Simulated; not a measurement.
The reference is PbTiO$_{3}$ (space group P4mm, No. 99; a = 3.8604 Å, c = 4.2601 Å). Axes: x, y, z lie along a, b, c of the conventional cell.

It is then changed as follows: biaxial strain −1.42 %, plane normal [001], relaxed out of plane (Cartesian); in-plane vectors clamped, the third vector and the atoms free.

Levels (PAW): PBEsol (420 eV, no SOC); r2SCAN (500 eV, scalar-relativistic without spin-orbit coupling); HSE06 (420 eV, spin-orbit coupling left out).

At the geometry relaxed with PBEsol, these levels gave the following band gaps, in shuffled order: (a) 2.09 eV, (b) 2.99 eV, (c) 1.73 eV.

Problem. Match each gap to its level.

Solution. (a) r2SCAN; (b) HSE06; (c) PBEsol.

Single points use the geometry relaxed with PBEsol. The hybrid gap comes from the SCF mesh plus the semilocal run's edge points and a few special points and is an upper bound. With Pb present, leaving out spin-orbit coupling can change the band edges. No phonon test of stability was made. The final runs are not spin-polarised.
